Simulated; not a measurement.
## Mg2Sn: pressure −2 GPa

Consider Mg2Sn (space group Fm-3m, No. 225; a = 6.746 Å).

Perturbation: hydrostatic tension (pressure −2 GPa).

Level of theory: PBEsol (plane waves to 420 eV, PAW, no spin-orbit coupling), earlier PAW set. Γ-centred 12×12×12 mesh, Fermi–Dirac width 0.05 eV.

| quantity | base | changed | shift |
|---|---|---|---|
| volume per atom | 25.58 Å³ | 26.93 Å³ | +1.35 Å³ |
| density | 3.62 g/cm³ | 3.44 g/cm³ | -0.18 g/cm³ |
| shortest interatomic distance | 2.921 Å | 2.971 Å | +0.050 Å |
| enthalpy H = E + PV relative to the base's energy | – | -0.33 eV/atom | – |
| band gap | zero | zero | – |

Cost of the whole job for the changed cell (relaxation, final SCF and bands): around 40 core-seconds (rough).

Load acts through the strain it causes; cell and atoms are relaxed under it. Whether these cells are dynamically stable was not tested.

The program is a code for electronic structure.
